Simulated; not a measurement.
How the band gap of CsCl-type SrO (model structure) moves with the method

No measured value is used here.

```csv
level (code),value (eV),cell (Å³/atom)
LDA,…,14.04
PBE,2.80,15.38
PBEsol,…,14.60
PBE-D3(BJ),2.80,14.90
PBE-D4,2.80,15.06
rVV10,2.76,15.39
r²SCAN,…,14.94
HSE06,4.33,14.90
PBE0,5.06,14.94
```

### Question
Fill in the missing entries.

### Answer

- LDA, value (eV): 2.65
- PBEsol, value (eV): 2.71
- r²SCAN, value (eV): 3.31

Computed values are for a static lattice. Levels without +SOC have no spin–orbit coupling; where heavier elements are present it shifts gaps, mostly down, and can invert bands.  LDA, PBE, PBEsol, PBE-D3(BJ), PBE-D4, rVV10, r²SCAN, HSE06, PBE0: the gap is read on the k mesh or supercell of the run alone and can be too large. HSE06, PBE0: hybrids on metals are sensitive to the k mesh and can open a false gap. Values are at the level's own equilibrium cell; PBE0 at the r²SCAN cell. K meshes differ between the levels. The program's density-functional and Hartree–Fock values are scalar-relativistic unless marked +SOC, with PAW data made under PBE.

A model structure was made by putting elements into a prototype or built by hand; it is no filed structure, need not be a known phase, and can be a saddle point held by its symmetry.
